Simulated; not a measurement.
**Hypothetical CdI2 type CeO2, stacking variants**

Start from CeO2 in the CdI2 type structure (space group P-3m1, No. 164; a = 3.567 Å, c = 4.334 Å; a hypothetical phase, not in the database extracts checked).

Each stacking is fully relaxed; shifts [u, v] are in units of the layer's in-plane vectors (at 120° in hexagonal layers), while a₁, a₂ are such vectors taken at 60°.

Method: PBEsol-D3(BJ) (PAW; 420 eV plane waves; no spin-orbit coupling).

Candidates:
(a) two layers a cell, second shifted by (a₁+a₂)/3, start P-3m1
(b) one layer a cell, next layer shifted by (a₁+a₂)/3, start R-3m
(c) two layers a cell, second turned by 180° and shifted by (a₁+a₂)/3, start P6_3mc
(d) two layers a cell, second turned by 180° and shifted by [0, 0], start P6_3/mmc

Notes on the quantities. energy relative to the base: σ→0.

Order them by energy relative to the base, highest first.

(d) two layers a cell, second turned by 180° and shifted by [0, 0], start P6_3/mmc (+31 meV/atom), (a) two layers a cell, second shifted by (a₁+a₂)/3, start P-3m1 (-148 meV/atom), (c) two layers a cell, second turned by 180° and shifted by (a₁+a₂)/3, start P6_3mc (-159 meV/atom), (b) one layer a cell, next layer shifted by (a₁+a₂)/3, start R-3m (-0.377 eV/atom)

Candidate (b) did not stay layered: it relaxed to the cubic fluorite structure (Fm-3m), with eight O around each Ce, so its energy is that of a different phase and not of a weakly bound stacking. In (a) and (c) the layers also bonded to each other, each Ce gaining a seventh O neighbour from the next layer.

Stability against distortions was not tested. The starting moment on Ce died away in the base, as expected for Ce⁴⁺ with an empty 4f shell. The final runs are not spin-polarised.
